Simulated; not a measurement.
BeS under load (space group R3m), PBEsol with spin-orbit coupling, rigid bands. Condition of this run: uniaxial stress along [111] of -2 GPa (compression positive) (the target of the relaxation). Band gap 2.86 eV, N_c = 2.00e19 cm⁻³ and N_v = 2.53e19 cm⁻³ at 300 K, conductivity masses of 0.369 mₑ (electrons) and 0.734 mₑ (holes). Take k_BT = 0.02585 eV.

Q: What thermal injection velocity √(2k_BT/πm) limits a ballistic channel?

A: 8.86e6 cm/s for electrons and 6.28e6 cm/s for holes, a ratio of √(m_h/m_e) = 1.41, for dilute carriers.

Q: Find the intrinsic carrier density and the intrinsic Fermi level.

A: n_i = √(N_c N_v) exp(−E_g/2k_BT) = 2.25e19 × exp(−55.31) = 2.1e-5 cm⁻³. The level lies (k_BT/2) ln(N_v/N_c) = 3 meV from mid-gap (positive towards the conduction band). Each 0.1 eV added to the gap lowers n_i by a factor of 6.9.

Q: A film of it is 2 nm thick. Estimate the confinement energies in an infinite well.

A: ħ²π²/(2m t²) = 0.376 eV·nm²/(m/mₑ × t²) gives 255 meV for electrons and 128 meV for holes, so the gap would widen to about 3.24 eV. Finite barriers and nonparabolic bands lower this, and with several valleys or bands the heaviest mass along the normal sets the lowest level, not this average.

Rigid bands with the computed gap; masses take one relaxation time for all states.
